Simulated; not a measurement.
Results of HSE06 (plane waves, PAW) for C (within 0.1 Å of P6₃/mmc, No. 194, 12 atoms in the cell; start mp-606949).

Settings: plane-wave cutoff 460 eV, 12×12×1 k mesh (along the axes of the cell as run), Fermi–Dirac smearing 0.01 eV, scalar-relativistic PAW data made under PBE.

The cell holds ABA-stacked graphene trilayers with wide empty gaps between them, so it isn't bulk graphite. It is the one relaxed with PBEsol, which lacks long-range dispersion, so the layer spacings aren't reliable. Conventional cell: a = 2.4587 Å, b = 2.4587 Å, c = 29.8526 Å, α = 90.00°, β = 90.00°, γ = 120.00°.

```xyz
12
Lattice="2.4587 0.0000 0.0000 -1.2294 2.1293 0.0000 0.0000 0.0000 29.8526" Properties=species:S:1:pos:R:3 pbc="T T T"
C      1.2294     0.7098    29.6799
C      0.0000     1.4196    14.7536
C      1.2294     0.7098    14.7538
C      0.0000     1.4196    29.6801
C      1.2294     0.7098    22.0040
C      0.0000     1.4196     7.0777
C      1.2294     0.7098     7.0779
C      0.0000     1.4196    22.0042
C      0.0000     0.0000    18.3800
C      0.0000     0.0000     3.4537
C      1.2294     0.7098    18.3800
C      0.0000     1.4196     3.4537
```

**Question.** List the 32 lowest band energies at Γ above −25 eV (eV, relative to the valence band maximum), grouping those that round alike.

**Answer.** At Γ: -22.19 (×2), -22.13 (×2), -22.07 (×2), -9.40 (×2), -8.93 (×2), -8.41 (×2), -4.02 (×8), -4.00 (×4), 3.32, 3.47, 4.18, 4.86, 5.17, 6.26, 7.14, 8.17.

Note: the run warned that its exchange threshold was loose for the stress; cell and atoms aren't relaxed at this level (pressure -2.1 GPa).

A start named mp-… is a Materials Project structure, which need not be a measured phase.

The program is a quantum-chemistry and plane-wave code.
